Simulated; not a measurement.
Si (diamond structure), Σ27 (115) [1-10] symmetric tilt. One P atom replaces one Si atom in a bicrystal of 88 atoms (one solute to 78 Å² of one boundary, a high coverage); atoms relaxed, cell held. Energies count from the site farthest from both boundaries, which lies only 5.5 Å away; negative means that the solute is drawn to the site. The cell is neutral, and spin is allowed where the electrons are odd. k-points: Γ-centred 1×6×1 mesh; occupations: Fermi-Dirac, 0.050 eV; spin-polarised, moments started parallel. Spin-orbit coupling is left out.

Sites tried, by distance from the nearest boundary plane (Å): 0.63, 0.63, 1.08, 2.08.

Q: Does P segregate by PBE run with an electronic-structure code, and with what energy at each site?

A: 0.63 Å: -0.85 eV; 0.63 Å: -0.85 eV; 1.08 Å: -0.77 eV; 2.08 Å: -0.18 eV. The most favoured site tried binds it by 0.85 eV.
